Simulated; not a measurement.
A 243-atom cell of H on the O site in alpha quartz, charge −1, off equilibrium (a step of a relaxation). All values below come from PBE, PAW (plane waves to 420 eV). Γ-point k-points, no spin polarisation. The relaxation began from the geometry relaxed at the charge before, with small random moves.

```
243
Lattice="15.063 0.000 0.000 -7.532 13.045 0.000 0.000 0.000 16.529" Properties=species:S:1:pos:R:3 pbc="T T T"
Si    -1.287     1.780     1.666
Si     2.341     0.091     3.714
Si     1.283     2.207    -0.041
H     -1.229     2.758     2.743
O      0.209     1.554     0.973
O      1.430     1.258     4.370
O      0.875     3.828     4.991
O      3.325     0.703     2.567
O      2.714     2.500     0.701
Si    -1.158     2.066     7.342
Si     2.395     0.013     9.191
Si     1.339     2.427     5.548
O     -1.089     3.240     8.480
O      0.297     1.833     6.676
O      1.426     1.117     9.881
O      0.814     3.662    10.306
O      3.369     0.695     8.086
O      2.817     2.567     6.258
Si    -1.207     2.061    12.858
Si     2.427     0.000    14.639
Si     1.298     2.280    11.013
O     -1.087     3.224    13.986
O      0.233     1.795    12.146
O      1.485     1.139    15.279
O      0.784     3.611    15.846
O      3.389     0.660    13.500
O      2.744     2.550    11.716
Si    -3.654     6.451     1.881
Si    -0.316     4.343     3.787
Si    -1.161     6.619     0.011
O     -3.530     7.608     3.029
O     -2.244     6.180     1.125
O     -0.944     5.830     4.435
O     -1.714     8.274     4.956
O      0.831     5.020     2.616
O      0.269     6.855     0.725
Si    -3.680     6.476     7.356
Si    -0.134     4.357     9.169
Si    -1.131     6.873     5.593
O     -3.603     7.631     8.505
O     -2.231     6.283     6.676
O     -1.086     5.465     9.890
O     -1.665     8.022    10.312
O      0.802     5.062     8.044
O      0.263     7.146     6.397
Si    -3.709     6.442    12.859
Si    -0.131     4.325    14.714
Si    -1.197     6.633    11.018
O     -3.580     7.600    14.000
O     -2.272     6.177    12.153
O     -1.078     5.455    15.396
O     -1.653     8.010    15.826
O      0.827     5.008    13.573
O      0.243     6.875    11.732
Si    -6.243    10.843     1.866
Si    -2.633     8.784     3.719
Si    -3.716    10.999     0.008
O     -6.139    12.007     3.005
O     -4.802    10.580     1.145
O     -3.634     9.931     4.307
O     -4.262    12.443     4.867
O     -1.679     9.420     2.559
O     -2.276    11.269     0.716
Si    -6.211    10.773     7.348
Si    -2.623     8.723     9.192
Si    -3.737    11.038     5.495
O     -6.078    11.940     8.477
O     -4.782    10.506     6.629
O     -3.574     9.832     9.901
O     -4.213    12.365    10.347
O     -1.696     9.428     8.053
O     -2.290    11.283     6.199
Si    -6.218    10.751    12.861
Si    -2.619     8.702    14.720
Si    -3.713    10.984    11.033
O     -6.077    11.928    13.967
O     -4.781    10.478    12.152
O     -3.581     9.804    15.435
O     -4.178    12.367    15.789
O     -1.686     9.403    13.579
O     -2.277    11.261    11.746
Si     3.797     2.074     1.840
Si     7.428     0.013     3.678
Si     6.317     2.271     0.016
O      3.947     3.252     2.953
O      5.239     1.789     1.131
O      6.465     1.107     4.390
O      5.845     3.647     4.807
O      8.365     0.707     2.545
O      7.755     2.554     0.716
Si     3.865     2.076     7.379
Si     7.424     0.025     9.156
Si     6.356     2.277     5.516
O      3.966     3.249     8.514
O      5.313     1.814     6.679
O      6.474     1.148     9.852
O      5.874     3.695    10.316
O      8.389     0.703     8.035
O      7.811     2.553     6.190
Si     3.836     2.071    12.827
Si     7.418     0.012    14.691
Si     6.349     2.299    10.994
O      3.960     3.222    13.973
O      5.273     1.820    12.115
O      6.460     1.113    15.407
O      5.828     3.650    15.841
O      8.350     0.715    13.553
O      7.790     2.557    11.698
Si     1.299     6.354     1.917
Si     4.892     4.351     3.681
Si     3.803     6.609     0.025
O      1.398     7.573     3.011
O      2.765     6.150     1.175
O      3.950     5.459     4.397
O      3.337     8.009     4.802
O      5.854     5.046     2.558
O      5.268     6.876     0.693
Si     1.325     6.465     7.408
Si     4.914     4.376     9.193
Si     3.808     6.630     5.513
O      1.526     7.532     8.620
O      2.738     6.177     6.651
O      3.973     5.498     9.904
O      3.395     8.061    10.402
O      5.848     5.053     8.046
O      5.255     6.911     6.216
Si     1.306     6.388    12.866
Si     4.892     4.340    14.703
Si     3.845     6.643    11.062
O      1.414     7.550    14.000
O      2.760     6.142    12.167
O      3.928     5.442    15.409
O      3.335     7.990    15.818
O      5.864     5.031    13.590
O      5.284     6.891    11.775
Si    -1.198    10.785     1.838
Si     2.367     8.672     3.668
Si     1.307    10.960    -0.020
O     -1.057    11.952     2.963
O      0.226    10.503     1.104
O      1.445     9.822     4.363
O      0.851    12.365     4.803
O      3.301     9.296     2.487
O      2.738    11.213     0.696
Si    -1.211    10.800     7.321
Si     2.438     8.702     9.247
Si     1.321    10.972     5.500
O     -1.069    11.970     8.448
O      0.226    10.517     6.619
O      1.441     9.810     9.899
O      0.816    12.364    10.305
O      3.354     9.385     8.090
O      2.754    11.222     6.232
Si    -1.201    10.778    12.868
Si     2.380     8.664    14.686
Si     1.300    10.985    11.013
O     -1.070    11.946    13.991
O      0.234    10.513    12.150
O      1.439     9.798    15.375
O      0.840    12.351    15.805
O      3.310     9.320    13.518
O      2.748    11.232    11.706
Si     8.856     2.076     1.820
Si    12.390    -0.139     3.599
Si    11.297     2.166    -0.129
O      9.028     3.244     2.941
O     10.250     1.756     1.057
O     11.517     1.058     4.294
O     10.910     3.600     4.795
O     13.258     0.326     2.318
O     12.781     2.288     0.436
Si     8.898     2.070     7.306
Si    12.449     0.004     9.183
Si    11.406     2.204     5.458
O      9.034     3.246     8.429
O     10.317     1.745     6.584
O     11.486     1.113     9.884
O     10.887     3.663    10.304
O     13.412     0.682     8.064
O     12.823     2.479     6.199
Si     8.845     2.092    12.843
Si    12.385    -0.052    14.644
Si    11.362     2.278    11.011
O      8.939     3.273    13.955
O     10.285     1.814    12.145
O     11.319     1.005    15.257
O     10.859     3.596    15.751
O     13.353     0.669    13.544
O     12.799     2.542    11.719
Si     6.338     6.415     1.829
Si     9.986     4.337     3.674
Si     8.879     6.631     0.041
O      6.472     7.595     2.942
O      7.784     6.134     1.142
O      9.015     5.432     4.393
O      8.386     7.984     4.777
O     10.924     5.064     2.566
O     10.300     6.923     0.770
Si     6.337     6.430     7.327
Si     9.961     4.363     9.160
Si     8.870     6.609     5.505
O      6.473     7.592     8.458
O      7.772     6.148     6.620
O      8.984     5.453     9.883
O      8.354     7.994    10.315
O     10.916     5.079     8.059
O     10.286     6.918     6.232
Si     6.362     6.411    12.892
Si     9.919     4.356    14.675
Si     8.853     6.614    11.018
O      6.490     7.570    14.027
O      7.795     6.143    12.165
O      9.013     5.481    15.421
O      8.381     8.016    15.863
O     10.865     5.053    13.545
O     10.287     6.910    11.720
Si     3.782    10.696     1.839
Si     7.428     8.691     3.667
Si     6.304    10.986     0.022
O      3.834    11.790     3.038
O      5.242    10.485     1.147
O      6.464     9.766     4.403
O      5.835    12.288     4.763
O      8.355     9.444     2.558
O      7.739    11.287     0.728
Si     3.826    10.764     7.364
Si     7.430     8.695     9.168
Si     6.334    10.944     5.517
O      3.958    11.941     8.482
O      5.263    10.489     6.657
O      6.478     9.818     9.854
O      5.846    12.345    10.327
O      8.387     9.383     8.050
O      7.768    11.240     6.228
Si     3.812    10.695    12.812
Si     7.430     8.697    14.731
Si     6.334    10.954    11.007
O      3.957    11.841    13.943
O      5.251    10.431    12.105
O      6.466     9.808    15.427
O      5.783    12.345    15.816
O      8.365     9.382    13.586
O      7.766    11.216    11.733
```

### Question
Which atoms (counted from 1) feel the largest forces, and how much energy is released by the end of this relaxation?

### Answer

| atom | Fx | Fy | Fz | size (eV/Å) |
|---|---|---|---|---|
| O33 | 0.54 | -0.68 | -0.75 | 1.15 |
| Si1 | 0.00 | -0.90 | -0.59 | 1.08 |
| O171 | 0.91 | -0.05 | 0.56 | 1.06 |
| O7 | -0.17 | 0.94 | -0.35 | 1.02 |
| O35 | -0.33 | -0.75 | 0.47 | 0.94 |
Relaxation lowers the energy by 0.28 eV.
